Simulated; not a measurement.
RbBr: response to strain

The parent structure is RbBr in the rock salt structure (space group Fm-3m, No. 225; a = 6.843 Å). Axes: x, y, z lie along the cube axes.

Strains are applied to the cell and any free atomic positions relax.

Computed with PBEsol, without spin-orbit coupling.

Notes on the quantities. energy relative to the base: free energy F.

| uniaxial strain ε_zz (%) | energy relative to the base (meV/atom) |
|---|---|
| 0 | 0.0 |
| 0.5 | 0.1 |
| 1 | 0.4 |
| 1.5 | 0.8 |
| 2 | 1.5 |
| 2.5 | ? |
| 3 | 3.2 |

Problem. Fit ΔE = Aε² + Bε³ (ε in %) to the rows shown and predict the withheld row.

Solution. Least squares on the printed values gives A = 0.393 and B = -0.013 meV/atom (largest residual 0.0 meV/atom); this predicts 2.3 meV/atom, and the run gives 2.3 meV/atom, in agreement.

No phonon test of stability was made.
